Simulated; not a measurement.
## A computed series for HfO2: point defects

The parent structure is a 9-atom supercell of HfO2 in the fluorite structure (space group Fm-3m, No. 225; a = 5.0438 Å) at its relaxed geometry.

One neutral defect a cell, atoms relaxed at fixed cell.

All numbers come from PBEsol/PAW, without spin-orbit coupling.

```json
[
 {"variant": "perfect supercell", "largest displacement of a host atom from its site in the perfect cell": "–", "pressure": "0.0 GPa"},
 {"variant": "Li interstitial (started 2.18 Å from the nearest host atom), symmetric start", "largest displacement of a host atom from its site in the perfect cell": "0.20 Å", "pressure": "12.9 GPa"},
 {"variant": "Li interstitial (started 1.95 Å from the nearest host atom)", "largest displacement of a host atom from its site in the perfect cell": "0.31 Å", "pressure": "13.2 GPa"},
 {"variant": "O on a Hf site (antisite)", "largest displacement of a host atom from its site in the perfect cell": "0.11 Å", "pressure": "4.5 GPa"},
 {"variant": "Yb on a Hf site, symmetric start", "largest displacement of a host atom from its site in the perfect cell": "0.11 Å", "pressure": "9.0 GPa"},
 {"variant": "O interstitial (started 2.18 Å from the nearest host atom)", "largest displacement of a host atom from its site in the perfect cell": "?", "pressure": "12.9 GPa"}
]
```

**Question.** What belongs in the blanks?

**Answer.** 
- O interstitial (started 2.18 Å from the nearest host atom), largest displacement of a host atom from its site in the perfect cell: 0.23 Å

The magnetic state is the one reached from the starting moments; the real material's order can differ, and small cells can't hold many antiferromagnetic ones. The cell with the O interstitial ended with a moment of 2 μB; such an atom can also bind to a host O as a non-magnetic peroxide pair, which would displace the host atoms differently. The state of the 4f shell was not checked for lower solutions. In so small a cell the defect repeats every few ångströms: this is an ordered compound, not a dilute defect. The mesh was chosen for an insulator and is coarse for the gapless case. Defects with a symmetric start kept the site's symmetry and may sit on a saddle; the others started slightly shaken. Starting moments died away, wholly or in part, for Li interstitial (started 2.18 Å from the nearest host atom) and Li interstitial (started 1.95 Å from the nearest host atom); another magnetic solution may exist. No Hubbard U is applied, and correlation can decide whether such a compound is a metal. This is not the structure that HfO2 has at room temperature and ambient pressure.
